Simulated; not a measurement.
Subject: the energy of one form of BP over another. The value is E(A) − E(B), in meV per atom.

A: BP (P6₃/mmc), 4 atoms in the cell; this is a structure built by hand that this text hasn't matched to a measured one, k-point mesh 12×12×6 on the run's own vectors.
```yaml
crystal:
  lattice:
    - [3.19997, 0.00000, 0.00000]
    - [-1.59999, 2.77126, 0.00000]
    - [0.00000, 0.00000, 7.60908]
  atoms:
    - { symbol: B, position: [0.33333, 0.66667, 0.25000] }
    - { symbol: P, position: [0.66667, 0.33333, 0.25000] }
    - { symbol: P, position: [0.33333, 0.66667, 0.75000] }
    - { symbol: B, position: [0.66667, 0.33333, 0.75000] }
```

B: BP (zinc blende, F-43m), 2 atoms in the cell, k-point mesh 14×14×14 on the run's own vectors.
```
BP
1.0
    0.00000     2.25368     2.25368
    2.25368     0.00000     2.25368
    2.25368     2.25368     0.00000
B P
1 1
Cartesian
  0.00000   0.00000   0.00000
  3.38052   3.38052   3.38052
```

All numbers come from an electronic-structure code, plane waves with PAW, the program's default PAW set, cutoff 420 eV, 500 eV for r2SCAN. The structures are at rest with PBE+D3(BJ); other levels are single points on them. HSE06 runs on coarser k-point meshes, mended by the PBE difference between the two meshes. Neutral cells; Fermi-Dirac smearing of at most 0.05 eV in the solids, energies taken to zero width. The lattices are those relaxed with PBE+D3(BJ), so at other levels the solids can be strained, which adds to the spread. A dispersion term (D3(BJ), or D4 for r2SCAN) was computed beside these levels and is taken off wherever the name lacks it. No zero-point or thermal terms. No phonons were computed, so the higher form may be unstable once its symmetry is let go.

Task: Predict the value from r2SCAN.

Result: 412 meV/atom for A less B, so BP (zinc blende, F-43m) (B) lies lower.

Task: What do the other levels give, and how wide is the spread?

Result: 
```json
[
 {"Functional": "PBE+D3(BJ)", "value (meV/atom)": "509", "less r2SCAN": "97"},
 {"Functional": "r2SCAN+D4", "value (meV/atom)": "451", "less r2SCAN": "39"},
 {"Functional": "HSE06", "value (meV/atom)": "463", "less r2SCAN": "51"}
]
```

The levels shown span 97 meV/atom, from r2SCAN (412) to PBE+D3(BJ) (509).
